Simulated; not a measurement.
Data:

```
MgO
1.0
    0.00000     2.00972     2.00972
    2.00972     0.00000     2.00972
    2.00972     2.00972     0.00000
Mg O
1 1
Direct
  0.00000   0.00000   0.00000
  0.50000   0.50000   0.50000
```

No spin polarisation.

The values are results of PBEsol, PAW, 420 eV (no spin-orbit coupling), not measurements. Γ-centred 13×13×13 mesh, Fermi–Dirac width 0.05 eV.

Question: What is the computed gap character?

Answer: Direct at Γ.

Question: Estimate the width of the highest filled band alone (not of the whole O 2p manifold).

Answer: 2.07 eV.

Question: What is the computed band gap?

Answer: 6.11 eV.

The cells carry an imposed strain or load. No phonon test of stability was made. The cell was made from MgO in the rock salt structure (space group Fm-3m, No. 225) by this change: isotropic strain −4.62 %.
